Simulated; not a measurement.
Bond-angle distributions (per cent of the angles at each element, bins of 10°) of a relaxed model of amorphous Cu$_{20}$Sn$_{10}$O$_{30}$ at 5.73 g/cm³. Method: PBE, not spin-polarised, scalar-relativistic without spin-orbit coupling (plane waves to 420 eV, PAW).

The cell was made by melting and quenching with the CHGNet potential and then relaxed with DFT. O atoms were pushed apart under 1.9 Å during the dynamics, to hinder bonds among them. The hot cell started wider than the set density and was brought back towards it in steps. It is the lowest in DFT energy of 2 quenches. It is a model cell: composition and starting density were chosen by hand, and all elements were melted together. No dispersion term was used. Its density started from a set value of 5.80 and ended at 5.73 g/cm³. The simulated quench (nominally 190 K/ps over its main leg) is rapid and tends to freeze in more defects than a deposited or slowly cooled glass has. One small periodic cell is one sample of the glass; other quenches scatter about these values. The volume was free in the relaxation, at fixed shape. Stress components on the final sampling reach 1.1 GPa. On a 2×2×2 Γ-centred mesh force components of up to 0.19 eV/Å stay, since the relaxation ran on the zone centre alone.

Neighbours within Cu-Cu 2.90 Å, Cu-Sn 2.98 Å, Cu-O 2.42 Å, Sn-Sn 3.06 Å, Sn-O 2.64 Å, O-O 1.58 Å count as bonded. Two cations that share two anions don't count as bonded, nor two that share one unless they lie closer than Cu-Cu 2.82 Å, Cu-Sn 2.90 Å, Sn-Sn 2.97 Å.

```tsv
angle (°)	at Cu	at Sn	at O
50-60	3	0	0
60-70	4	0	0
70-80	5	10	0
80-90	9	25	13
90-100	13	29	13
100-110	13	9	25
110-120	8	5	19
120-130	7	4	15
130-140	7	1	7
140-150	5	2	4
150-160	3	4	0
160-170	6	7	2
170-180	3	4	2
```

The table starts at 50°. Some angles at Cu are smaller, so its column adds up to less than 100.

The angles go with these counts of neighbours within the cut-offs, cation contacts included: Cu mean 4.8, most often 4; Sn mean 5.1, most often 5; O mean 3.3, most often 3.
